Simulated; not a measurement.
A bare Ag wire along [100], 25 atoms a period, relaxed period 3.875 Å, atoms relaxed at each strain.

```csv
strain,energy (meV a period),axial force (nN)
-0.015,+13.9,-0.77
+0.015,+16.2,+0.97
```

Computed with PBE (plane waves to 420 eV, PAW). Mesh 1×1×16. No spin polarisation. Periodic along z alone, with about 11 Å of vacuum beside it. An idealised model, cut from the bulk lattice. It keeps the symmetry and period of its start, so it need not be a minimum against all distortions. Values not marked SOC lack spin–orbit coupling. Buckling under compression is shut out by symmetry and the short period. Energies are free energies at a Fermi–Dirac width of 0.05 eV, from the unstrained cell.

Largest distance between nuclei across the axis 11.7 Å.

Task: Work out the axial stiffness dF/dε in two ways, and what it means for a modulus.

Result: From the forces: (+0.97 − (-0.77))/0.030 = 58.0 nN. From the energies: (E₊ + E₋)/(ε² c) = 0.0301 eV/(0.015² × 3.875 Å) = 34.52 eV/Å = 55.3 nN. The two agree to within 5 %. A modulus needs an area, which is a convention at this size: a disc as wide as the nuclei (11.7 Å) gives 54 GPa, one 2.5 Å wider 37 GPa.
